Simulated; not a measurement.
Given:

```xyz
2
Lattice="0.0869 3.1235 3.1235 3.1235 0.0869 3.1235 3.1235 3.1235 0.0869" Properties=species:S:1:pos:R:3 pbc="T T T"
Cd    -0.0172    -0.0172    -0.0172
Se     4.7676     4.7676     4.7676
```

Level of theory: r2SCAN with spin-orbit coupling, rigid bands (plane waves, PAW). Condition of this run: uniaxial stress along [111] of -2 GPa (compression positive) (the target of the relaxation). Cell: cell and atoms relaxed with r2SCAN, then loaded as said.

Question: Predict the electron conductivity mass along a cubic axis (n e² τ/σ_xx) at 300 K and low doping.

Answer: 0.101 mₑ.

Question: Predict the hole conductivity mass along a cubic axis (n e² τ/σ_xx) at 300 K and low doping. Is it the same along [111]?

Answer: 0.57 mₑ from σ_xx. No: σ has large negative off-diagonal elements, so the holes are heavier than this along the stress axis [111] and lighter across it.

Question: And the band gap?

Answer: 0.81 eV at this level; semilocal functionals usually fall short of the measured gap.

Rigid bands, one relaxation time for all states, no polarons.
